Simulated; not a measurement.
A periodic model of amorphous Si16O36 on diamond (111): The frame is taken from a snapshot of dynamics held at 1485 K (mean kinetic temperature of the stretch 1461 K), run with the CHGNet potential and a short-range wall. O atoms were pushed apart under 1.9 Å during the dynamics, to hinder bonds among them. The film was packed at a set density and make-up, and crystal atoms are held in the hot stages. The stretch lasted under a few ps.

```yaml
crystal:
  lattice:
    - [7.57640, 0.00000, 0.00000]
    - [0.00000, 8.74847, 0.00000]
    - [0.00000, 0.00000, 22.55478]
  atoms:
    - { symbol: C, position: [0.16757, 0.08346, 0.01547] }
    - { symbol: C, position: [0.01869, 0.31653, 0.01853] }
    - { symbol: C, position: [0.16534, 0.58672, 0.02432] }
    - { symbol: C, position: [0.98980, 0.82858, 0.01402] }
    - { symbol: C, position: [0.49453, 0.09267, 0.01506] }
    - { symbol: C, position: [0.33778, 0.32876, 0.02230] }
    - { symbol: C, position: [0.50870, 0.57656, 0.01540] }
    - { symbol: C, position: [0.31919, 0.84061, 0.00854] }
    - { symbol: C, position: [0.82522, 0.09356, 0.01658] }
    - { symbol: C, position: [0.68862, 0.34472, 0.01607] }
    - { symbol: C, position: [0.83387, 0.56920, 0.01433] }
    - { symbol: C, position: [0.68017, 0.82011, 0.01110] }
    - { symbol: C, position: [0.98203, 0.00595, 0.03712] }
    - { symbol: C, position: [0.16849, 0.24464, 0.04351] }
    - { symbol: C, position: [0.00384, 0.49863, 0.03908] }
    - { symbol: C, position: [0.15801, 0.74102, 0.03250] }
    - { symbol: C, position: [0.31811, 0.99786, 0.03506] }
    - { symbol: C, position: [0.50711, 0.24927, 0.03505] }
    - { symbol: C, position: [0.33499, 0.50131, 0.03729] }
    - { symbol: C, position: [0.49373, 0.75073, 0.03378] }
    - { symbol: C, position: [0.66279, 0.00284, 0.03735] }
    - { symbol: C, position: [0.84277, 0.26888, 0.03679] }
    - { symbol: C, position: [0.66500, 0.50178, 0.04158] }
    - { symbol: C, position: [0.83781, 0.74896, 0.03416] }
    - { symbol: C, position: [0.00390, 0.00678, 0.10760] }
    - { symbol: C, position: [0.17363, 0.25265, 0.10801] }
    - { symbol: C, position: [0.00737, 0.49117, 0.11022] }
    - { symbol: C, position: [0.17296, 0.75906, 0.10408] }
    - { symbol: C, position: [0.35037, 0.00133, 0.11017] }
    - { symbol: C, position: [0.50462, 0.25016, 0.11115] }
    - { symbol: C, position: [0.33760, 0.50536, 0.10494] }
    - { symbol: C, position: [0.49704, 0.75728, 0.10373] }
    - { symbol: C, position: [0.67607, 0.99753, 0.10913] }
    - { symbol: C, position: [0.82921, 0.24906, 0.10502] }
    - { symbol: C, position: [0.66826, 0.49719, 0.10603] }
    - { symbol: C, position: [0.83232, 0.74557, 0.10699] }
    - { symbol: C, position: [0.00000, 0.16667, 0.12758] }
    - { symbol: C, position: [0.16666, 0.41667, 0.12758] }
    - { symbol: C, position: [0.00000, 0.66666, 0.12758] }
    - { symbol: C, position: [0.16666, 0.91666, 0.12758] }
    - { symbol: C, position: [0.33334, 0.16667, 0.12758] }
    - { symbol: C, position: [0.50000, 0.41667, 0.12758] }
    - { symbol: C, position: [0.33334, 0.66666, 0.12758] }
    - { symbol: C, position: [0.50000, 0.91666, 0.12758] }
    - { symbol: C, position: [0.66666, 0.16667, 0.12758] }
    - { symbol: C, position: [0.83334, 0.41667, 0.12758] }
    - { symbol: C, position: [0.66666, 0.66666, 0.12758] }
    - { symbol: C, position: [0.83334, 0.91666, 0.12758] }
    - { symbol: C, position: [0.00000, 0.16667, 0.19615] }
    - { symbol: C, position: [0.16666, 0.41667, 0.19615] }
    - { symbol: C, position: [0.00000, 0.66666, 0.19615] }
    - { symbol: C, position: [0.16666, 0.91666, 0.19615] }
    - { symbol: C, position: [0.33334, 0.16667, 0.19615] }
    - { symbol: C, position: [0.50000, 0.41667, 0.19615] }
    - { symbol: C, position: [0.33334, 0.66666, 0.19615] }
    - { symbol: C, position: [0.50000, 0.91666, 0.19615] }
    - { symbol: C, position: [0.66666, 0.16667, 0.19615] }
    - { symbol: C, position: [0.83334, 0.41667, 0.19615] }
    - { symbol: C, position: [0.66666, 0.66666, 0.19615] }
    - { symbol: C, position: [0.83334, 0.91666, 0.19615] }
    - { symbol: C, position: [0.16666, 0.08333, 0.21901] }
    - { symbol: C, position: [0.00000, 0.33334, 0.21901] }
    - { symbol: C, position: [0.16666, 0.58334, 0.21901] }
    - { symbol: C, position: [0.00000, 0.83333, 0.21901] }
    - { symbol: C, position: [0.50000, 0.08333, 0.21901] }
    - { symbol: C, position: [0.33334, 0.33334, 0.21901] }
    - { symbol: C, position: [0.50000, 0.58334, 0.21901] }
    - { symbol: C, position: [0.33334, 0.83333, 0.21901] }
    - { symbol: C, position: [0.83334, 0.08333, 0.21901] }
    - { symbol: C, position: [0.66666, 0.33334, 0.21901] }
    - { symbol: C, position: [0.83334, 0.58334, 0.21901] }
    - { symbol: C, position: [0.66666, 0.83333, 0.21901] }
    - { symbol: C, position: [0.16666, 0.08333, 0.28757] }
    - { symbol: C, position: [0.00000, 0.33334, 0.28757] }
    - { symbol: C, position: [0.16666, 0.58334, 0.28757] }
    - { symbol: C, position: [0.00000, 0.83333, 0.28757] }
    - { symbol: C, position: [0.50000, 0.08333, 0.28757] }
    - { symbol: C, position: [0.33334, 0.33334, 0.28757] }
    - { symbol: C, position: [0.50000, 0.58334, 0.28757] }
    - { symbol: C, position: [0.33334, 0.83333, 0.28757] }
    - { symbol: C, position: [0.83334, 0.08333, 0.28757] }
    - { symbol: C, position: [0.66666, 0.33334, 0.28757] }
    - { symbol: C, position: [0.83334, 0.58334, 0.28757] }
    - { symbol: C, position: [0.66666, 0.83333, 0.28757] }
    - { symbol: C, position: [0.99927, 0.00208, 0.31148] }
    - { symbol: C, position: [0.18002, 0.25557, 0.30949] }
    - { symbol: C, position: [0.99068, 0.50065, 0.30838] }
    - { symbol: C, position: [0.15510, 0.75310, 0.31244] }
    - { symbol: C, position: [0.34440, 0.00199, 0.31343] }
    - { symbol: C, position: [0.50762, 0.24899, 0.30844] }
    - { symbol: C, position: [0.32246, 0.50255, 0.31333] }
    - { symbol: C, position: [0.50206, 0.74050, 0.31248] }
    - { symbol: C, position: [0.66829, 0.00096, 0.31420] }
    - { symbol: C, position: [0.82952, 0.25315, 0.31116] }
    - { symbol: C, position: [0.65563, 0.49807, 0.30412] }
    - { symbol: C, position: [0.82764, 0.75275, 0.30542] }
    - { symbol: C, position: [0.01276, 0.01120, 0.38273] }
    - { symbol: C, position: [0.18371, 0.26122, 0.39158] }
    - { symbol: C, position: [0.02100, 0.50012, 0.38402] }
    - { symbol: C, position: [0.15773, 0.76717, 0.38068] }
    - { symbol: C, position: [0.33459, 0.99964, 0.38467] }
    - { symbol: C, position: [0.52576, 0.25363, 0.38157] }
    - { symbol: C, position: [0.34628, 0.51278, 0.38146] }
    - { symbol: C, position: [0.50507, 0.74966, 0.37762] }
    - { symbol: C, position: [0.68112, 0.01073, 0.37728] }
    - { symbol: C, position: [0.85810, 0.25211, 0.37786] }
    - { symbol: C, position: [0.66636, 0.51470, 0.38079] }
    - { symbol: C, position: [0.83756, 0.76588, 0.37987] }
    - { symbol: C, position: [0.02427, 0.17568, 0.39276] }
    - { symbol: C, position: [0.19855, 0.42679, 0.39123] }
    - { symbol: C, position: [0.99830, 0.68173, 0.40469] }
    - { symbol: C, position: [0.17086, 0.93586, 0.40369] }
    - { symbol: C, position: [0.36096, 0.17082, 0.40872] }
    - { symbol: C, position: [0.50741, 0.44230, 0.39045] }
    - { symbol: C, position: [0.33778, 0.68727, 0.40338] }
    - { symbol: C, position: [0.50028, 0.92568, 0.41060] }
    - { symbol: C, position: [0.69498, 0.17438, 0.40406] }
    - { symbol: C, position: [0.85094, 0.42459, 0.40933] }
    - { symbol: C, position: [0.68566, 0.67120, 0.39258] }
    - { symbol: C, position: [0.83801, 0.92490, 0.39879] }
    - { symbol: Si, position: [0.14070, 0.77708, 0.50957] }
    - { symbol: Si, position: [0.45013, 0.05268, 0.85257] }
    - { symbol: Si, position: [0.87141, 0.55421, 0.53036] }
    - { symbol: Si, position: [0.58595, 0.62604, 0.93959] }
    - { symbol: Si, position: [0.25213, 0.56499, 0.86528] }
    - { symbol: Si, position: [0.21520, 0.47056, 0.73123] }
    - { symbol: Si, position: [0.65456, 0.07308, 0.63479] }
    - { symbol: Si, position: [0.83733, 0.80022, 0.59763] }
    - { symbol: Si, position: [0.96675, 0.17307, 0.71871] }
    - { symbol: Si, position: [0.35453, 0.29472, 0.93846] }
    - { symbol: Si, position: [0.11607, 0.61035, 0.61446] }
    - { symbol: Si, position: [0.74772, 0.32933, 0.93446] }
    - { symbol: Si, position: [0.53818, 0.09077, 0.49501] }
    - { symbol: Si, position: [0.15183, 0.85450, 0.88386] }
    - { symbol: Si, position: [0.36143, 0.17305, 0.72449] }
    - { symbol: Si, position: [0.83652, 0.10644, 0.84506] }
    - { symbol: O, position: [0.33684, 0.88730, 0.84140] }
    - { symbol: O, position: [0.21240, 0.59344, 0.67702] }
    - { symbol: O, position: [0.89359, 0.14240, 0.78188] }
    - { symbol: O, position: [0.23287, 0.55559, 0.79576] }
    - { symbol: O, position: [0.45424, 0.15720, 0.79195] }
    - { symbol: O, position: [0.24449, 0.69939, 0.56533] }
    - { symbol: O, position: [0.54117, 0.35890, 0.90881] }
    - { symbol: O, position: [0.57632, 0.08923, 0.57177] }
    - { symbol: O, position: [0.97534, 0.89617, 0.55899] }
    - { symbol: O, position: [0.17530, 0.09588, 0.71742] }
    - { symbol: O, position: [0.23102, 0.42448, 0.90492] }
    - { symbol: O, position: [0.31029, 0.65853, 0.45931] }
    - { symbol: O, position: [0.66429, 0.80836, 0.94841] }
    - { symbol: O, position: [0.98489, 0.47425, 0.57948] }
    - { symbol: O, position: [0.00145, 0.97199, 0.86293] }
    - { symbol: O, position: [0.65424, 0.03783, 0.86474] }
    - { symbol: O, position: [0.95526, 0.69470, 0.64116] }
    - { symbol: O, position: [0.80138, 0.54088, 0.94240] }
    - { symbol: O, position: [0.46398, 0.63224, 0.88014] }
    - { symbol: O, position: [0.84594, 0.27983, 0.87510] }
    - { symbol: O, position: [0.75163, 0.69015, 0.55398] }
    - { symbol: O, position: [0.84153, 0.43723, 0.46949] }
    - { symbol: O, position: [0.71619, 0.88672, 0.64284] }
    - { symbol: O, position: [0.31593, 0.85828, 0.95183] }
    - { symbol: O, position: [0.39510, 0.34878, 0.71995] }
    - { symbol: O, position: [0.33967, 0.13181, 0.90808] }
    - { symbol: O, position: [0.51042, 0.91054, 0.47155] }
    - { symbol: O, position: [0.16723, 0.94484, 0.46587] }
    - { symbol: O, position: [0.49489, 0.06660, 0.68417] }
    - { symbol: O, position: [0.03778, 0.36361, 0.71396] }
    - { symbol: O, position: [0.97592, 0.68072, 0.47205] }
    - { symbol: O, position: [0.82241, 0.17359, 0.65925] }
    - { symbol: O, position: [0.09317, 0.67855, 0.88299] }
    - { symbol: O, position: [0.38001, 0.21059, 0.47947] }
    - { symbol: O, position: [0.80535, 0.12566, 0.95748] }
    - { symbol: O, position: [0.72163, 0.14545, 0.46720] }
```

The numbers are results of PBE, scalar-relativistic without spin-orbit coupling (plane waves to 420 eV, PAW), not measurements. Sampling: a 2×2×1 Γ-centred mesh; Fermi-Dirac width 0.1 eV; no spin polarisation.

Question: What static pressure (without the ions' kinetic part) does the frame have on this sampling and cutoff?

Answer: 4.06 GPa

Question: Predict the force on each atom.

Answer: 
| atom | Fx | Fy | Fz |
|---|---|---|---|
| C1 | -3.10 | 0.40 | 3.41 |
| C2 | -3.04 | 5.01 | -0.08 |
| C3 | 0.30 | -3.77 | -0.66 |
| C4 | 1.68 | 2.08 | 1.54 |
| C5 | 1.37 | -3.65 | 2.88 |
| C6 | -0.78 | 0.75 | -3.54 |
| C7 | -2.45 | 2.33 | -0.13 |
| C8 | 0.88 | -1.94 | 3.14 |
| C9 | -1.19 | 1.22 | -0.70 |
| C10 | -3.74 | -1.04 | -0.28 |
| C11 | 0.29 | 2.15 | 0.97 |
| C12 | -5.00 | 3.61 | 0.31 |
| C13 | 4.64 | -1.93 | -2.59 |
| C14 | 2.38 | -0.78 | -3.03 |
| C15 | 1.33 | -1.85 | -2.91 |
| C16 | 0.25 | 5.62 | -0.08 |
| C17 | 3.02 | 2.06 | -0.38 |
| C18 | 0.85 | 0.73 | 1.77 |
| C19 | 0.08 | -0.50 | -1.06 |
| C20 | 1.80 | 0.05 | 1.35 |
| C21 | 0.12 | -0.13 | -1.25 |
| C22 | 0.57 | -5.52 | 4.11 |
| C23 | 2.06 | -1.05 | -2.58 |
| C24 | -0.32 | -2.68 | -0.04 |
| C25 | -1.11 | -2.19 | -2.27 |
| C26 | -1.98 | -1.82 | 0.35 |
| C27 | -3.29 | 3.22 | -3.40 |
| C28 | -2.39 | -3.31 | 0.80 |
| C29 | -5.83 | 1.08 | -3.95 |
| C30 | -0.93 | -0.44 | -3.84 |
| C31 | -0.77 | -1.33 | 0.77 |
| C32 | 0.48 | -2.42 | -0.27 |
| C33 | -3.64 | 0.86 | -3.53 |
| C34 | 2.01 | 1.41 | 0.75 |
| C35 | -0.05 | 1.64 | 1.27 |
| C36 | 0.54 | 0.69 | -1.75 |
| C37 | 0.09 | 1.42 | 1.79 |
| C38 | 2.68 | -0.39 | 2.02 |
| C39 | 1.01 | -0.11 | 0.87 |
| C40 | 1.50 | 1.64 | 0.43 |
| C41 | 2.12 | 0.17 | 2.38 |
| C42 | 0.67 | 0.23 | 1.35 |
| C43 | 0.53 | 1.84 | -0.11 |
| C44 | 2.99 | -0.19 | 1.77 |
| C45 | 0.91 | -0.46 | 1.72 |
| C46 | 0.36 | -1.23 | 1.96 |
| C47 | -0.67 | 0.21 | 0.40 |
| C48 | 1.81 | -0.71 | 1.62 |
| C49 | -0.17 | 0.07 | 0.42 |
| C50 | 0.33 | 0.08 | 0.63 |
| C51 | 0.19 | 0.28 | 0.33 |
| C52 | -0.12 | -0.35 | 0.37 |
| C53 | -0.01 | -0.01 | 0.85 |
| C54 | -0.02 | 0.38 | 0.62 |
| C55 | -0.05 | 0.10 | 0.04 |
| C56 | 0.05 | -0.37 | 0.58 |
| C57 | 0.46 | 0.02 | 0.73 |
| C58 | -0.23 | -0.04 | 0.40 |
| C59 | -0.15 | 0.11 | 0.22 |
| C60 | 0.18 | -0.22 | 0.55 |
| C61 | 0.14 | 0.01 | -0.05 |
| C62 | 0.11 | -0.18 | -0.21 |
| C63 | 0.33 | 0.16 | 0.01 |
| C64 | 0.20 | 0.28 | -0.18 |
| C65 | 0.01 | -0.34 | -0.05 |
| C66 | -0.05 | 0.22 | -0.31 |
| C67 | -0.46 | 0.22 | -0.32 |
| C68 | -0.07 | 0.12 | 0.37 |
| C69 | -0.09 | 0.00 | 0.23 |
| C70 | 0.27 | -0.27 | -0.58 |
| C71 | 0.10 | -0.07 | -0.73 |
| C72 | -0.39 | 0.37 | -0.03 |
| C73 | 1.33 | 0.53 | 1.45 |
| C74 | 0.22 | 0.58 | 0.46 |
| C75 | -2.36 | 0.74 | 1.03 |
| C76 | -1.36 | 0.93 | -0.56 |
| C77 | 1.41 | 0.13 | 0.75 |
| C78 | 1.87 | 1.21 | 0.91 |
| C79 | -1.92 | -0.54 | -0.73 |
| C80 | 0.00 | -0.29 | 1.62 |
| C81 | -0.10 | 0.34 | 1.08 |
| C82 | -0.16 | 0.04 | -0.94 |
| C83 | -2.04 | 0.42 | -1.04 |
| C84 | -0.97 | 0.11 | 0.36 |
| C85 | 0.82 | 0.15 | -1.10 |
| C86 | -3.84 | -2.30 | -0.37 |
| C87 | 2.76 | -0.07 | 2.00 |
| C88 | 2.38 | -0.02 | -0.96 |
| C89 | -2.57 | -0.69 | -0.86 |
| C90 | -1.07 | -0.16 | 1.96 |
| C91 | 2.97 | -0.24 | -3.59 |
| C92 | -0.84 | 3.88 | -2.54 |
| C93 | -0.50 | 0.03 | -4.79 |
| C94 | 2.35 | -0.14 | -1.16 |
| C95 | 3.43 | 0.50 | 2.53 |
| C96 | 2.33 | -0.65 | 2.24 |
| C97 | -2.35 | 0.75 | -0.84 |
| C98 | 2.62 | -0.42 | -1.23 |
| C99 | -2.04 | 2.49 | -1.23 |
| C100 | 2.75 | -1.06 | 0.27 |
| C101 | 3.70 | 3.17 | -0.52 |
| C102 | -2.49 | 2.39 | 0.04 |
| C103 | 0.23 | 1.14 | -1.24 |
| C104 | 1.78 | 2.25 | 3.92 |
| C105 | -1.08 | -1.01 | 4.68 |
| C106 | -1.87 | 1.83 | 3.06 |
| C107 | 4.58 | -0.79 | 0.57 |
| C108 | -0.03 | -1.79 | 0.79 |
| C109 | -1.55 | -0.19 | 0.89 |
| C110 | -6.18 | -1.96 | 2.52 |
| C111 | 1.29 | -1.93 | -0.91 |
| C112 | -1.05 | -3.44 | 1.23 |
| C113 | -1.93 | 2.67 | -0.17 |
| C114 | 1.45 | -5.39 | 1.65 |
| C115 | -2.19 | -2.72 | -1.83 |
| C116 | 1.73 | -2.52 | -4.33 |
| C117 | 0.41 | -1.31 | -0.93 |
| C118 | -0.26 | 0.10 | -3.03 |
| C119 | -3.83 | 1.81 | 0.50 |
| C120 | 1.17 | 0.81 | -1.10 |
| Si121 | 0.54 | 3.81 | -2.55 |
| Si122 | -2.53 | -0.90 | -1.56 |
| Si123 | -0.93 | -1.52 | -6.65 |
| Si124 | -0.26 | 1.05 | -2.43 |
| Si125 | 3.07 | 1.99 | -0.01 |
| Si126 | 0.45 | -1.83 | -0.86 |
| Si127 | -0.03 | -2.97 | 3.90 |
| Si128 | 2.79 | 3.34 | 3.35 |
| Si129 | 2.48 | 3.44 | -3.32 |
| Si130 | -0.20 | 2.21 | -0.60 |
| Si131 | 1.23 | -0.69 | 0.58 |
| Si132 | -0.62 | -1.62 | 1.76 |
| Si133 | 0.25 | -0.67 | 4.96 |
| Si134 | 2.58 | 2.34 | 1.09 |
| Si135 | 3.74 | -2.87 | 1.68 |
| Si136 | 2.32 | -0.71 | 5.60 |
| O137 | -0.95 | 1.45 | 0.70 |
| O138 | 2.28 | -1.10 | 0.55 |
| O139 | -0.56 | -0.18 | -3.28 |
| O140 | -0.18 | -1.20 | -3.11 |
| O141 | -1.36 | -0.92 | 0.44 |
| O142 | -0.82 | -1.07 | 1.04 |
| O143 | 1.15 | -0.23 | 0.74 |
| O144 | -1.20 | 0.97 | -5.05 |
| O145 | 2.17 | -0.63 | -1.97 |
| O146 | -4.09 | -0.56 | -0.62 |
| O147 | -1.33 | -3.20 | 1.63 |
| O148 | -0.34 | 1.64 | 4.89 |
| O149 | 0.18 | -1.10 | 0.60 |
| O150 | 2.29 | -0.67 | 0.02 |
| O151 | -1.15 | 0.91 | 0.22 |
| O152 | 0.05 | -1.58 | -0.21 |
| O153 | -2.12 | 1.80 | 1.31 |
| O154 | -0.01 | 0.07 | 1.45 |
| O155 | -0.91 | -0.60 | -0.07 |
| O156 | 1.40 | 0.12 | -2.29 |
| O157 | -3.94 | -4.29 | -3.36 |
| O158 | -0.67 | -0.78 | 3.13 |
| O159 | -1.26 | 2.24 | 0.03 |
| O160 | -1.48 | -0.47 | -4.97 |
| O161 | -2.15 | 4.31 | -0.83 |
| O162 | -0.34 | -1.00 | -1.14 |
| O163 | 0.26 | 1.01 | -0.06 |
| O164 | -0.48 | -1.89 | 2.15 |
| O165 | -0.03 | 1.32 | -0.65 |
| O166 | -0.08 | -0.74 | 1.13 |
| O167 | 0.97 | 0.76 | 0.74 |
| O168 | 1.60 | -0.21 | 1.64 |
| O169 | -0.41 | 0.80 | 0.18 |
| O170 | -0.41 | -1.52 | -2.46 |
| O171 | 0.08 | -0.32 | -1.37 |
| O172 | 0.36 | 1.55 | -1.74 |
(forces in eV/Å)
